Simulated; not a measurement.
Cell and atoms of amorphous Zr22O42 on rock-salt TiN (111): The frame is taken from a snapshot of dynamics held at 1440 K (mean kinetic temperature of the stretch 1404 K), run with the CHGNet potential and a short-range wall. O and N atoms were pushed apart under 1.9 Å during the dynamics, to hinder bonds among them. The film was packed at a set density and make-up, and crystal atoms are held in the hot stages. The stretch lasted under a few ps.

```xyz
148
Lattice="9.0090 0.0000 0.0000 0.0000 10.4027 0.0000 0.0000 0.0000 19.4011" Properties=species:S:1:pos:R:3 pbc="T T T"
N      1.4497     0.8887     0.6134
N      0.0549     3.3071     0.4430
N      1.1328     5.6767     0.3842
N      0.1247     8.7614     0.4366
N      4.5903     1.1522     0.2877
N      3.1182     3.7804     0.3640
N      4.5670     6.0287     0.2008
N      3.4054     8.7436    19.3566
N      7.6266     1.1873     0.5057
N      6.1398     3.5805     0.4513
N      7.4515     6.1940     0.2052
N      6.4469     8.7634     0.3039
N      0.0000     0.0000     2.7519
N      1.5015     2.6007     2.7519
N      0.0000     5.2014     2.7519
N      1.5015     7.8021     2.7519
N      3.0030     0.0000     2.7519
N      4.5045     2.6007     2.7519
N      3.0030     5.2014     2.7519
N      4.5045     7.8021     2.7519
N      6.0060     0.0000     2.7519
N      7.5075     2.6007     2.7519
N      6.0060     5.2014     2.7519
N      7.5075     7.8021     2.7519
N      1.5015     4.3345     5.2039
N      0.0000     1.7338     5.2039
N      1.5015     9.5358     5.2039
N      0.0000     6.9352     5.2039
N      4.5045     4.3345     5.2039
N      3.0030     1.7338     5.2039
N      4.5045     9.5358     5.2039
N      3.0030     6.9352     5.2039
N      7.5075     4.3345     5.2039
N      6.0060     1.7338     5.2039
N      7.5075     9.5358     5.2039
N      6.0060     6.9352     5.2039
N      1.8964     1.0399     7.6494
N      8.8384     3.5366     7.3527
N      1.6537     5.9093     7.5883
N      0.2845     8.8662     7.6464
N      4.6576     0.8225     7.4657
N      3.2463     3.4597     7.4276
N      4.6528     6.1802     7.5020
N      3.2330     8.6439     7.6089
N      7.7804     0.8997     7.3480
N      6.0542     3.4648     7.3887
N      7.8598     6.0817     7.9736
N      6.1985     8.6936     7.9508
Ti     0.0403     1.7134     1.5535
Ti     1.3480     4.2384     1.5552
Ti     0.3030     6.9904     1.4319
Ti     1.8583     9.2225     1.2742
Ti     2.8360     1.9693     1.0955
Ti     4.7283     4.4733     1.1290
Ti     4.2744     7.0951    18.2733
Ti     4.6325     9.5414     1.4301
Ti     5.9959     1.8759     1.4297
Ti     7.6156     4.7449     1.1637
Ti     6.1092     7.2451     1.2643
Ti     7.8497     9.5552     1.2754
Ti     1.5015     0.8669     3.9779
Ti     0.0000     3.4676     3.9779
Ti     1.5015     6.0683     3.9779
Ti     0.0000     8.6690     3.9779
Ti     4.5045     0.8669     3.9779
Ti     3.0030     3.4676     3.9779
Ti     4.5045     6.0683     3.9779
Ti     3.0030     8.6690     3.9779
Ti     7.5075     0.8669     3.9779
Ti     6.0060     3.4676     3.9779
Ti     7.5075     6.0683     3.9779
Ti     6.0060     8.6690     3.9779
Ti     0.3231    10.3892     6.5019
Ti     1.4111     2.5917     6.3364
Ti     8.8351     5.3268     6.4673
Ti     1.6383     7.9306     6.7838
Ti     3.0728    10.3718     6.6024
Ti     4.6293     2.4696     6.6039
Ti     3.1986     5.3291     6.7351
Ti     4.6899     7.8867     6.6173
Ti     6.2996    10.3399     6.5868
Ti     7.5163     2.6564     6.4418
Ti     5.8181     4.7474     8.4678
Ti     7.6869     7.8640     7.1182
Zr     4.7476     2.6858    12.9101
Zr     0.6566     7.4638    11.8584
Zr     8.3808     2.2947    17.7528
Zr     3.3338    10.1257    14.6722
Zr     5.4043     7.7881    15.3791
Zr     1.1964     0.0518     9.3845
Zr     4.7147     6.1135    12.9149
Zr     7.0354     0.7413    15.3557
Zr     1.6522     4.6713    17.8742
Zr     3.2981     6.9204     9.9618
Zr     8.8284     5.4253     9.8962
Zr     4.6042     0.4702    17.6927
Zr     1.4022     2.9942    12.3677
Zr     7.7467     0.0419    12.1564
Zr     4.4773     9.1598    11.6324
Zr     0.4460     9.1955    15.7816
Zr     2.9019     3.1109     9.5126
Zr     7.7697     6.5206    17.3836
Zr     6.5478     1.8030    10.0829
Zr     7.6426     4.0989    14.2178
Zr     1.6459     2.2828    15.4300
Zr     1.9608     6.4775    15.1497
O      8.3918     2.6926    15.7142
O      3.6129     3.8901    11.8426
O      2.8850     6.1121    17.3341
O      1.4683     4.6145    15.7682
O      3.9194     4.8948     9.3863
O      6.1603     2.3144    14.5798
O      6.1890     7.4035    13.6851
O      6.7096     2.0203    11.9732
O      2.7785     2.8655    13.9318
O      2.4401     8.5555    15.3754
O      4.2005     8.2499    13.3438
O      1.3119     0.3392    14.6308
O      8.7704     1.7986    12.7317
O      8.6358     0.3055    16.9698
O      7.6459     5.4525    15.6380
O      3.3172     1.2126    16.2523
O      6.1094     4.6116    12.9846
O      4.8986     7.4218    10.9977
O      7.4965     8.3472    16.1381
O      1.3033     3.8774    10.4937
O      4.0322     6.1941    14.7107
O      5.2814     9.7962    15.3954
O      6.0829    10.2685    10.8608
O      4.5244     0.5767    12.8865
O      8.0712     6.4194    11.5411
O      1.0808     7.0821     9.9614
O      0.6842     7.8149    14.0541
O      7.6940     9.7435    13.8959
O      6.8621     4.3880     9.8600
O      6.3740     1.5478    17.2764
O      8.6774     4.4984    17.7335
O      0.6779     7.3903    17.0206
O      4.7085     2.2407     9.6695
O      0.2127     9.4619    11.1105
O      0.3736     4.7128    13.5036
O      8.5437     1.3296     9.7621
O      2.8555     9.1890    10.3817
O      4.7508     8.9370    17.3857
O      5.8130     6.2977    17.0495
O      2.1139     1.5628    10.8055
O      2.7384     6.5772    12.0569
O      1.3942     2.4928    17.4528
```

All values below come from PBE, scalar-relativistic without spin-orbit coupling (plane waves to 420 eV, PAW). Sampling: a 2×2×1 Γ-centred mesh; Fermi-Dirac width 0.1 eV; no spin polarisation.

What static pressure (without the ions' kinetic part) does the frame have on this sampling and cutoff?

-0.96 GPa

Which atoms bear the largest forces, and how large is the r.m.s. force component?

Zr99 (5.03 eV/Å along [-0.06, 1.00, -0.01]), Ti73 (4.49 eV/Å along [-0.89, 0.45, 0.04]), Ti58 (4.37 eV/Å along [-0.12, -0.99, 0.03]), Ti83 (4.34 eV/Å along [-0.31, 0.87, 0.39]), Zr100 (4.29 eV/Å along [-0.62, -0.76, 0.17]), Zr90 (4.28 eV/Å along [-0.18, 0.27, 0.95]), N4 (4.06 eV/Å along [0.79, -0.61, -0.08]), N8 (4.06 eV/Å along [-0.18, 0.23, 0.96]). The r.m.s. component is 1.36 eV/Å.
